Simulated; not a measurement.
NbC under a change: uniaxial strain ε_xx = −1.95 %

Start from NbC in the rock salt structure (space group Fm-3m, No. 225; a = 4.4822 Å; relaxed with 0.1 eV smearing). Axes: x, y, z lie along the cube axes.

Modification: the cell is compressed by 1.95 % along x with no lateral relaxation; the atoms relax in the strained cell.

All numbers come from r2SCAN/PAW, no spin-orbit coupling. k-mesh 22×22×22 (Γ-centred); smearing 0.1 eV (Fermi–Dirac).

The space group changes from Fm-3m (No. 225) to I4/mmm (No. 139) and the shortest interatomic distance drops by 0.044 Å to 2.197 Å. The energy goes up by 9.7 meV/atom and the pressure (mean of the normal stresses, compression positive) goes from zero to 6.6 GPa. The band gap is still zero and the stress (xx, yy, zz, yz, xz, xy; compression positive) is (14.6, 2.6, 2.6, 0.0, 0.0, 0.0) GPa.

Whether these cells are dynamically stable was not tested. The final runs are not spin-polarised. An odd electron count without spin: NbC.
